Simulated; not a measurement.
**Zinc-blende PbTe (model structure): lattice parameter a by level of theory**

No measured value is used here.

```json
[
 {"level (code)": "LDA", "value (Å)": "7.124"},
 {"level (code)": "PBE", "value (Å)": "7.334"},
 {"level (code)": "PBEsol", "value (Å)": "7.207"},
 {"level (code)": "r²SCAN", "value (Å)": "(withheld)"},
 {"level (code)": "HSE06", "value (Å)": "7.289"}
]
```

Problem. What belongs in the gaps?

Solution. 
- r²SCAN, value (Å): 7.284

Density-functional levels without +SOC have no spin–orbit coupling. K meshes differ between the levels: 6×6×6 for HSE06, 10×10×10 for the others. The program's density-functional and Hartree–Fock values are scalar-relativistic unless marked +SOC, with PAW data made under PBE.

A model structure was made by putting elements into a prototype or built by hand; it is no filed structure, need not be a known phase, and can be a saddle point held by its symmetry.
